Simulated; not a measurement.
**(Ge,Sn): Sn₃Ge**

A 64-atom cell of (Ge,Sn) started in the hexagonal diamond (lonsdaleite) structure, site fractions Ge 0.250, Sn 0.750, short-range order 0.00 among the nearest mixed sites of the first mixed sublattice (0 is random, a negative value favours unlike neighbours), space group P1 at the end. The cell was relaxed first with a learned potential, then with PBE, and lost the lonsdaleite structure on the way: the values below are those of a dense, disordered network with more than four neighbours per atom on average. They don't show whether PBE alone would have kept the fourfold structure.

Method: PBE (plane waves to 420 eV, PAW). Scalar-relativistic, without spin–orbit coupling. Its k-point mesh 3×3×2, Fermi–Dirac width 0.01 eV.

| Property | Value |
|---|---|
| volume per atom | 27.73 Å³ |
| Sn–Sn bonds (within 1.22 times the sum of covalent radii) | 3.209 Å on average, from 2.987 to 3.378 (112) |
| Ge–Sn bonds (within 1.22 times the sum of covalent radii) | 2.892 Å on average, from 2.719 to 3.156 (62) |
| Ge–Ge bonds (within 1.22 times the sum of covalent radii) | 2.597 Å on average, from 2.542 to 2.754 (9) |
| check of the structure type | not passed: over a tenth of the atoms count other neighbours than the ideal type within 1.2 times their shortest bond (scaled by covalent radii), so no mixing enthalpy is given |
| PBE gap over the mesh and listed points off it | closed or nearly so |

```
CELL_PARAMETERS angstrom
      2.31493   -10.93363    -7.66178
     -1.56029    10.65192    -7.02551
     10.17626     3.90482     6.86882
ATOMIC_POSITIONS crystal
  Sn 0.69181 0.57510 0.29969
  Sn 0.38487 0.60892 0.01538
  Sn 0.88654 0.06783 0.92328
  Ge 0.47458 0.14948 0.56016
  Sn 0.76622 0.87165 0.40494
  Sn 0.89977 0.07290 0.23645
  Sn 0.34362 0.75409 0.26625
  Sn 0.87024 0.32393 0.23237
  Sn 0.21588 0.04224 0.28977
  Sn 0.50062 0.21952 0.80024
  Sn 0.26091 0.23239 0.75677
  Sn 0.61880 0.87654 0.67117
  Ge 0.11925 0.46768 0.65214
  Ge 0.93116 0.62881 0.69972
  Sn 0.04219 0.68725 0.95668
  Ge 0.81039 0.74621 0.67021
  Ge 0.45519 0.09594 0.33595
  Sn 0.11104 0.22381 0.19590
  Ge 0.64059 0.72508 0.15155
  Sn 0.19643 0.71042 0.76642
  Sn 0.28625 0.23272 0.52480
  Sn 0.95553 0.75809 0.52548
  Sn 0.13074 0.36971 0.44438
  Sn 0.59593 0.98237 0.43622
  Sn 0.89137 0.46832 0.48645
  Ge 0.28780 0.76180 0.02166
  Sn 0.03835 0.93269 0.02126
  Ge 0.32426 0.47394 0.79360
  Sn 0.96127 0.99012 0.74904
  Ge 0.65519 0.10962 0.69350
  Sn 0.76262 0.21723 0.95537
  Sn 0.53577 0.44353 0.00328
  Sn 0.60424 0.32514 0.35616
  Sn 0.38277 0.36154 0.26630
  Sn 0.62031 0.94720 0.18564
  Sn 0.10420 0.65464 0.44907
  Sn 0.47653 0.47004 0.54273
  Sn 0.22407 0.95718 0.74025
  Sn 0.32102 0.61595 0.45886
  Ge 0.99740 0.11822 0.59877
  Sn 0.85094 0.55224 0.18377
  Sn 0.39706 0.00757 0.08801
  Ge 0.19992 0.04332 0.93628
  Sn 0.48417 0.63533 0.74599
  Sn 0.12398 0.31559 0.97054
  Ge 0.79357 0.25641 0.63578
  Sn 0.09409 0.46446 0.17636
  Sn 0.72884 0.47675 0.90377
  Sn 0.59778 0.26021 0.11572
  Ge 0.33096 0.53319 0.18349
  Sn 0.67671 0.88862 0.96851
  Sn 0.27687 0.93435 0.52743
  Sn 0.58712 0.68344 0.46015
  Sn 0.04106 0.98285 0.43206
  Sn 0.11181 0.76222 0.24049
  Sn 0.83088 0.18288 0.42365
  Sn 0.86615 0.80326 0.14915
  Sn 0.50329 0.01196 0.90525
  Ge 0.32132 0.27108 0.01449
  Ge 0.38715 0.79721 0.67970
  Ge 0.02094 0.31117 0.73183
  Sn 0.70711 0.42375 0.63086
  Sn 0.92870 0.41859 0.89615
  Sn 0.76383 0.71370 0.86269
```
